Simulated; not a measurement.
**Zone-centre phonon calculation of Ir3Pd (Fm-3m, 4 atoms in the cell) at several settings**

```yaml
crystal:
  lattice:
    - [0.00000, 3.19431, 3.19431]
    - [3.19431, 0.00000, 3.19431]
    - [3.19431, 3.19431, 0.00000]
  atoms:
    - { symbol: Pd, position: [0.00000, 0.00000, 0.00000] }
    - { symbol: Ir, position: [0.50000, 0.50000, 0.50000] }
    - { symbol: Ir, position: [0.25000, 0.25000, 0.25000] }
    - { symbol: Ir, position: [0.75000, 0.75000, 0.75000] }
```

Base: the program with PBEsol, default PAW files made with PBE. Its settings: basis.ecutwfc = 420 eV; kpoints.mp_grid.grid = 12 12 12; hamiltonian.xc = pbesol; hamiltonian.pseudopotentials = {kind: paw} (the program's default PAW files); scf.occupations.method = methfessel_paxton; scf.occupations.width = 0.1 eV. Starting volume 16.30 Å³ per atom.

Each line gives the change from the base single point and the result:

- kpoints.mp_grid.grid: 12 12 12 → 7 7 7; phonons.method: default → dfpt: zone-centre frequencies (cm⁻¹; negative means imaginary) -84, -84, -84, -48, -48, -48, 0, 0, 0, 122, 122, 122.
- scf.convergence.dr2_threshold: default (1e-07 eV) → 0.0001 eV; phonons.method: default → dfpt: zone-centre frequencies (cm⁻¹; negative means imaginary) -64, -64, -64, 0, 0, 0, 37, 37, 37, 128, 128, 128.

The starting cell was generated: these elements placed on a structure prototype, without a prior relaxation; it need not be a known phase or ordering of this composition. Its lattice was rescaled by a random factor within 2.5 % of one. Spin polarisation is off. In the base run, with a pressure of about -27 GPa the cell is away from its equilibrium volume at this level.

The frequencies belong to this unrelaxed cell, which is a metal and so has no LO-TO splitting. The two phonon runs differ in both k-mesh and SCF threshold (1e-11 eV in the 7 7 7 run, 0.0001 eV in the 12 12 12 run), so their difference can't be put down to one setting alone. One triplet changes from imaginary to real between them, so its sign isn't settled by these runs.

Left out of this page: 1 run of the series outside the window shown, repeating another row's setting, or not comparable.

Keys are those of the program.
